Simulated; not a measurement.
# Cu with two functionals, Cu → Pb

Take Cu in the fcc (Cu type) structure (space group Fm-3m, No. 225; a = 3.629 Å) as the base.

(Cell as relaxed with PBE.)

Levels (PAW, earlier PAW set): PBE (420 eV, no spin-orbit coupling); r2SCAN (500 eV, no SOC).

Each level relaxes its own structure.

```json
[
 {"base": "volume per atom", "PBE": "11.95 Å³", "r2SCAN": "11.46 Å³"},
 {"base": "lattice parameter a", "PBE": "3.629 Å", "r2SCAN": "3.579 Å"},
 {"base": "band gap", "PBE": "zero", "r2SCAN": "zero"}
]
```

Modification: Pb takes the place of Cu on all its sites; the structure is relaxed again.

```csv
quantity,PBE,r2SCAN
shortest interatomic distance,3.560 Å,3.529 Å
band gap,zero,zero
```

PBE's shortest interatomic distance lies 0.0303 Å above r2SCAN's (0.9 %); the two agree on the band gap. Neither level is exact; r2SCAN is the comparison here, not a measurement.

No phonon test of stability was made. The final runs are not spin-polarised.
